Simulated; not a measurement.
Consider an 8-atom supercell of PbS in the rock salt structure (space group Fm-3m, No. 225; a = 6.009 Å) at its relaxed geometry.

Level of theory: PBE (PAW; 420 eV plane waves; scalar-relativistic without spin-orbit coupling).

One neutral defect a cell, atoms relaxed at fixed cell.

One change was made to it. Results:

| quantity | base | after |
|---|---|---|
| largest displacement of a host atom from its site in the perfect cell | – | 0.56 Å |
| pressure | 0.1 GPa | 0.5 GPa |

Task: Name the change that was made.
A) Pb vacancy
B) Pb interstitial (started 2.60 Å from the nearest host atom)
C) H interstitial (started 2.60 Å from the nearest host atom), symmetric start
D) S on a Pb site (antisite), symmetric start
E) O on a S site

Result: E, O on a S site. For comparison, the largest displacement of a host atom from its site in the perfect cell in the other runs: Pb vacancy gives 0.21 Å; S on a Pb site (antisite), symmetric start gives 0.00 Å; Pb interstitial (started 2.60 Å from the nearest host atom) gives 1.36 Å; H interstitial (started 2.60 Å from the nearest host atom), symmetric start gives 0.10 Å.

The cell is small, so the values are those of an ordered compound at a high defect concentration; dilute-limit values will differ. A case with no gap was solved on a k-mesh chosen for an insulator, which is coarse for it. Defects with a symmetric start kept the site's symmetry and may sit on a saddle; the others started slightly shaken. For S on a Pb site, symmetry holds every atom of this small cell in place, so its 0.00 Å does not show that the host would stay unrelaxed. Seeded moments were not kept for O on a S site and Pb interstitial (started 2.60 Å from the nearest host atom).
